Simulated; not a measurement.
A computed series for LaNiO3: pressure series

The reference is LaNiO$_{3}$ in the cubic perovskite structure (space group Pm-3m, No. 221; a = 3.7809 Å; non-magnetic; a cell from a computed database, its experimental status unchecked).

Cell and atoms are relaxed at each pressure.

The values are results of DFT with PBEsol, PAW potentials and a 420 eV plane-wave cutoff, no SOC, not measurements.

Notes on the quantities. enthalpy: H = E + PV relative to the base's energy.

| change | density | enthalpy | shortest interatomic distance |
|---|---|---|---|
| base | 7.55 g/cm³ | – | 1.890 Å |
| pressure −2 GPa | 7.47 g/cm³ | -0.14 eV/atom | 1.897 Å |
| pressure −1 GPa | 7.51 g/cm³ | -0.07 eV/atom | 1.893 Å |
| pressure 0.3 GPa | 7.56 g/cm³ | +0.02 eV/atom | 1.890 Å |
| pressure 0.7 GPa | 7.57 g/cm³ | +0.05 eV/atom | 1.888 Å |
| pressure 1.5 GPa | 7.60 g/cm³ | +0.10 eV/atom | 1.886 Å |
| pressure 3 GPa | 7.65 g/cm³ | +0.20 eV/atom | 1.882 Å |
| pressure 5 GPa | 7.72 g/cm³ | +0.33 eV/atom | 1.876 Å |
| pressure 7.5 GPa | 7.80 g/cm³ | +0.50 eV/atom | 1.869 Å |
| pressure 10 GPa | 7.88 g/cm³ | +0.66 eV/atom | 1.863 Å |

Load acts through the strain it causes; cell and atoms are relaxed under it. Whether these cells are dynamically stable was not tested. Competing high-pressure phases were not computed. Seeded moments were not kept for the base. No Hubbard U is applied and the magnetic state is the run's own (LaNiO3 not spin-polarised; LaNiO3 non-magnetic); small cells can't hold the antiferromagnetic order that many such compounds have, so gaps and moments can be off. The final runs are not spin-polarised. An odd electron count without spin: LaNiO3. Many cubic perovskites are stable only at high temperature; tilts and polar distortions were not tested.
